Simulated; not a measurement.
Structures of equal composition on the (100) surface of rock-salt TiC: Ru on all Ti sites of the second plane; Ru on all Ti sites of the top plane. The slabs share one bottom face, and each structure is named by its start. These are constructed structures in small cells; real faces may alloy, dewet or reconstruct in larger ones, and not all known structures of the face are among them. Slabs of about 10 Å with all that they carry, Fermi-Dirac smearing of 0.1 eV. Bottom of the slabs: a bare face, its two planes held. Relaxed from the named starts with such symmetry as they have, on meshes of like density; energies extrapolated to zero smearing; no spin-orbit coupling, no U. Spin-polarised runs, if any, are marked in brackets, and their order is one that fits the cell; the others ran without spin.

Host crystal: rock-salt TiC, a metal or without a clear band gap (PBE).

All values below come from r2SCAN, at the PBE geometry (plane waves to 500 eV, PAW).

Task: Order them by energy per 1x1 cell (lowest first) at the level r2SCAN, at the PBE geometry.

Result: Ru on all Ti sites of the top plane (0.000 eV), Ru on all Ti sites of the second plane (0.381 eV)
